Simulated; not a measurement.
The reference is MoSi2 (space group I4/mmm, No. 139; a = 3.217 Å, c = 7.875 Å; relaxed with 0.1 eV smearing). Axes: x, y, z lie along a, b, c of the conventional cell.

The values are results of PBE (PAW; 420 eV plane waves; spin-orbit coupling left out), not measurements.

Before the change:

The pressure is 0.0 GPa.

Modification: the cell is stretched by 2.00 % along x with no lateral relaxation; the atoms relax in the strained cell.

### Question
Estimate the effect on the energy relative to the base.

### Answer
The energy grows by 6.4 meV/atom.

### Question
What happens to the pressure?

### Answer
The pressure (mean of the normal stresses, compression positive) goes from zero to -3.7 GPa.

Stability against distortions was not tested. All final runs are without spin polarisation.
